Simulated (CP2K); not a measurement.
Input and output of a self-consistent single point for BP (F-43m, 2 atoms in the cell) (CP2K).

Level of theory: PBEsol, GPW, DZVP-MOLOPT-SR-GTH basis, GTH-PBE potentials (GTH_POTENTIALS) run with CP2K 2026.2.

```yaml
crystal:
  lattice:
    - [3.20471, 0.00000, 0.00000]
    - [1.60235, 2.77536, 0.00000]
    - [1.60235, 0.92512, 2.61663]
  atoms:
    - { symbol: B, position: [0.00000, 0.00000, 0.00000] }
    - { symbol: P, position: [0.25000, 0.25000, 0.25000] }
```

Reference input (self-consistent single point, DFT PBE, GPW, DZVP-MOLOPT-SR-GTH basis, GTH-PBE potentials (GTH_POTENTIALS)): CUTOFF = 400 Ry; REL_CUTOFF = 50 Ry; KPOINTS/SCHEME = MONKHORST-PACK 10 10 10; GAMMA_CENTERED = T; XC_FUNCTIONAL = PBE; B/BASIS_SET = DZVP-MOLOPT-SR-GTH-q3; B/POTENTIAL = GTH-PBE-q3; P/BASIS_SET = DZVP-MOLOPT-SR-GTH-q5; P/POTENTIAL = GTH-PBE-q5; METHOD = GPW; EPS_DEFAULT = 1e-10; NGRIDS = 4. This run's input differs from it in these lines:

```diff
@@ -40,3 +40,6 @@
     &XC
-      &XC_FUNCTIONAL PBE
+      &XC_FUNCTIONAL
+        &PBE
+          PARAMETRIZATION PBESOL
+        &END PBE
       &END XC_FUNCTIONAL
```

Output, abridged:

```
 SCF WAVEFUNCTION OPTIMIZATION

  Step     Update method      Time    Convergence         Total energy    Change
     1 NoMix/Diag. 0.30E+00      -     1.28096875        -9.6483127234 -9.65E+00
     2 Broy./Diag. 0.30E+00      -     0.07034996        -9.2182903423  4.30E-01
     3 Broy./Diag. 0.30E+00      -     0.17187839        -9.3041805044 -8.59E-02
     4 Broy./Diag. 0.30E+00      -     0.02925024        -9.3697550166 -6.56E-02
     5 Broy./Diag. 0.30E+00      -     0.01524073        -9.4065142835 -3.68E-02
     6 Broy./Diag. 0.30E+00      -     0.00230415        -9.4333256738 -2.68E-02
   [... 3 lines left out ...]
    10 Broy./Diag. 0.30E+00      -     0.00000727        -9.4372041116 -7.78E-05
    11 Broy./Diag. 0.30E+00      -     0.00000027        -9.4372156234 -1.15E-05
    12 Broy./Diag. 0.30E+00      -     0.00000068        -9.4372202570 -4.63E-06
    13 Broy./Diag. 0.30E+00      -     0.00000004        -9.4372211680 -9.11E-07
  *** SCF run converged in    13 steps ***

  Overlap energy of the core charge distribution:               0.00000001056945
  Self energy of the core charge distribution:                -22.46029897054840
  Core Hamiltonian energy:                                      5.62161599374956
  Hartree energy:                                              10.20388234863539
  Exchange-correlation energy:                                 -2.80242055039723

  Total energy:                                                -9.43722116799124

                     Mulliken Population Analysis

 #  Atom  Element  Kind  Atomic population                           Net charge
       1     B        1          3.228969                             -0.228969
       2     P        2          4.771031                              0.228969
   [... lines left out ...]

 STRESS| Analytical stress tensor [bar]
 STRESS|                        x                   y                   z
 STRESS|      x        4.31170398643E+03   3.83648755533E-01   2.71280777162E-01
 STRESS|      y        3.83648755533E-01   4.31001750217E+03  -1.51952538582E-01
 STRESS|      z        2.71280777162E-01  -1.51952538582E-01   4.31238616589E+03
 STRESS| 1/3 Trace                                             4.31136921816E+03
```

The run converged in 13 iterations. Against the reference run the pressure goes from 1.82 to 0.43 GPa and the gap on the mesh goes from 1.300 to 1.160 eV.

The starting cell comes from a database of computed structures (which also holds hypothetical and non-ambient phases and stackings), without a prior relaxation at this level. Values carry the incompleteness of an atom-centred basis. The potentials were made for another functional than the one used.
